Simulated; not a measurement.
Reference: MgB$_{2}$ (P6/mmm), PBEsol, DFPT electron-phonon coupling, linearised Boltzmann equation (plane waves, PAW, scalar-relativistic); axes and stresses refer to this cell.

```
CELL_PARAMETERS angstrom
      3.06608     0.00000     0.00000
     -1.53304     2.65530     0.00000
      0.00000     0.00000     3.48922
ATOMIC_POSITIONS crystal
  Mg 0.00000 0.00000 0.00000
  B  0.66667 0.33333 0.50000
  B  0.33333 0.66667 0.50000
```

The electron-phonon coupling λ is 0.58, the mean free path at 300 K is 19.6 nm and the resistivity at 300 K is 5.8 μΩ·cm.

**Question.** Change: hydrostatic pressure 5 GPa. What happens to electron-phonon coupling λ, mean free path at 300 K, resistivity at 300 K?

**Answer.** electron-phonon coupling λ drops to 0.55; mean free path at 300 K increases to 22 nm; resistivity at 300 K drops to 5.1 μΩ·cm.

Metals; harmonic phonons alone scatter; means over directions. The mean free path is weighted by the current that each state carries. Halving the electron mesh moves these values by up to 3 %; q meshes are mostly untested. Spin-orbit coupling is left out unless a row names it. Stresses and pressures are the targets of the relaxation.  The structure type is held under load, also where the real crystal would transform.
